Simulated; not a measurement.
zinc blende ZnSe, (110) cell, strained to GaAs -2.0% (held in plane at the lattice of GaAs strained by -2 %) (the substrate's cell is 0.1 % off cubic on its mesh, so the two in-plane strains differ): strain -1.75 and -1.85 % in plane, +1.38 % along the normal after relaxing.

```
CELL_PARAMETERS angstrom
      3.98289     0.00000     0.00000
      0.00000     5.62693     0.00000
      0.00000     0.00000     4.10972
ATOMIC_POSITIONS crystal
  Zn 0.00000 0.99727 0.00000
  Se 0.50000 0.25273 0.00000
  Zn 0.50000 0.49727 0.50000
  Se 0.00000 0.75273 0.50000
```

Methods: PBE (plane waves to 420 eV, PAW); r2SCAN (plane waves to 500 eV, PAW); PBE with spin-orbit coupling (plane waves to 420 eV, PAW); HSE06 (plane waves to 420 eV, PAW); HSE06 with spin-orbit coupling (plane waves to 420 eV, PAW). Geometries and values that name no level are of the first. Values not marked SOC have no spin–orbit coupling; PBE gaps are too small against experiment. Its k-point mesh 8×6×8, Fermi–Dirac width 0.01 eV. HSE06 ran on meshes of its own (5×4×5, 4×3×4); its edges and gaps are taken over the mesh and over extra points off it, mostly where PBE has its edges.

All levels ran on one geometry.

```
level       mesh  gap (eV)  valence edge over the mean potential (eV)  conduction edge (eV)
---------  -----  --------  -----------------------------------------  --------------------
PBE        8×6×8      1.16                                       1.63                  2.79
r2SCAN     8×6×8      1.73                                       1.32                  3.05
HSE06      5×4×5         …                                          …                     …
PBE+SOC    8×6×8      1.05                                       1.74                  2.79
HSE06+SOC  4×3×4         …                                          …                     …
```

**Question.** Complete the blanks.

**Answer.** 
- HSE06, gap (eV): 2.27
- HSE06, valence edge over the mean potential (eV): 0.99
- HSE06, conduction edge (eV): 3.26
- HSE06+SOC, gap (eV): 2.15
- HSE06+SOC, valence edge over the mean potential (eV): 1.12
- HSE06+SOC, conduction edge (eV): 3.27
